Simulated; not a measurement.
A computed series for LiFeP: pressure series

The reference is LiFeP (space group P4/nmm, No. 129; a = 3.646 Å, c = 5.822 Å; non-magnetic).

Cell and atoms are relaxed at each pressure.

Method: PBEsol, spin-orbit coupling left out.

```csv
pressure (GPa),volume per atom (Å³/atom)
-2,13.250
-1,13.066
0,12.900
0.3,12.853
0.7,12.792
3,?
5,12.224
7.5,11.951
10,11.707
```

**Question.** Fit the third-order Birch–Murnaghan form P(V) = (3B₀/2)[(V₀/V)^(7/3) − (V₀/V)^(5/3)]·[1 + (3/4)(B₀′ − 4)((V₀/V)^(2/3) − 1)] (squares taken in P) to the rows shown and predict the withheld row.

**Answer.** Least squares on the printed values gives V₀ = 12.902 Å³/atom, B₀ = 80.9 GPa, B₀′ = 5.0; this predicts 12.469 Å³/atom, and the run gives 12.470 Å³/atom, in agreement.

Load acts through the strain it causes; cell and atoms are relaxed under it. Whether these cells are dynamically stable was not tested. No other phases were tried under pressure. Seeded moments were not kept for the base. All final runs are without spin polarisation.
